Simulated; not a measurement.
Base system: Ge$_{2}$Sb$_{2}$Te$_{5}$ (Petrov stacking, with the Sb layers inside the block and the Ge layers towards the van der Waals gap; space group P-3m1, No. 164; a = 4.213 Å, c = 17.689 Å). Axes: x lies along a and z along c of the hexagonal cell.

All numbers come from r2SCAN+rVV10/PAW, spin-orbit coupling left out.

For the base:

* **Pressure**: 0.0 GPa
* **Volume per atom**: 30.22 Å³

The change: biaxial strain −0.62 %, plane normal [001], relaxed out of plane (Cartesian); in-plane vectors clamped, the third vector and the atoms free.

Task: What does the calculation give for the pressure and volume per atom after the change?

Result: The pressure (mean of the normal stresses, compression positive) goes from zero to 0.3 GPa; the volume per atom falls by 0.17 Å³ to 30.05 Å³.

Stability against distortions was not tested. All final runs are without spin polarisation.
